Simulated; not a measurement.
```
CELL_PARAMETERS angstrom
      3.93647     0.00000     0.00000
      0.00000     3.93647     0.00000
      0.00000     0.00000    24.20225
ATOMIC_POSITIONS crystal
  Sr 0.00000 0.00000 0.99971
  O  0.50000 0.50000 0.99966
  Ti 0.50000 0.50000 0.08100
  O  0.50000 0.00000 0.08100
  O  0.00000 0.50000 0.08100
  Sr 0.00000 0.00000 0.16230
  O  0.50000 0.50000 0.16235
  Ti 0.50000 0.50000 0.24334
  O  0.50000 0.00000 0.24236
  O  0.00000 0.50000 0.24236
  Ba 0.00000 0.00000 0.32782
  O  0.50000 0.50000 0.32801
  Ti 0.50000 0.50000 0.41220
  O  0.50000 0.00000 0.41218
  O  0.00000 0.50000 0.41218
  Ba 0.00000 0.00000 0.49664
  O  0.50000 0.50000 0.49664
  Ti 0.50000 0.50000 0.58100
  O  0.50000 0.00000 0.58100
  O  0.00000 0.50000 0.58100
  Ba 0.00000 0.00000 0.66537
  O  0.50000 0.50000 0.66537
  Ti 0.50000 0.50000 0.74980
  O  0.50000 0.00000 0.74983
  O  0.00000 0.50000 0.74983
  Ba 0.00000 0.00000 0.83419
  O  0.50000 0.50000 0.83399
  Ti 0.50000 0.50000 0.91866
  O  0.50000 0.00000 0.91964
  O  0.00000 0.50000 0.91964
```

Calculation: PBE (plane waves to 420 eV, PAW). No spin–orbit coupling; the runs are not spin-polarised; PBE gaps are too small against experiment. Its k-point mesh 6×6×1, Fermi–Dirac width 0.01 eV.

Q: This cell holds two materials in layers. Name them, and give its gap.

A: A (001) superlattice of 2 unit cells of SrTiO3 and 4 of BaTiO3 (both in the cubic perovskite type), in-plane lattice that of SrTiO3; the cell holds Sr2O18Ti6Ba4 (BaTiO3 held in this type, which need not be the stable form; untilted and non-polar, as the cell's symmetry holds it, where a distortion can lie lower).
The strain of bulk BaTiO3 held on this lattice, in plane and along the normal is -2.06 %, then +1.61 % and the PBE gap of the superlattice over the mesh and listed points off it is 1.77 eV.
